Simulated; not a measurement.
# How the smallest direct gap on the k points sampled of TiO2 (C2/m, No. 12, 12 atoms in the cell; start mp-554278; the bronze-type phase, TiO2(B)) moves with the method

No measured value is used here.

| level (code) | value (eV) |
|---|---|
| LDA | 2.96 |
| PBEsol | 3.01 |
| r²SCAN | 3.43 |

At these levels the smallest gap is indirect and lower: LDA 2.76, PBEsol 2.81, r²SCAN 3.22 eV. Computed values are for a static lattice.  Values are at the PBEsol cell. Cutoffs differ between the levels. The program's density-functional and Hartree–Fock values are scalar-relativistic unless marked +SOC, with PAW data made under PBE.

A start named mp-… is a Materials Project structure.

The program is a code for electronic structure.
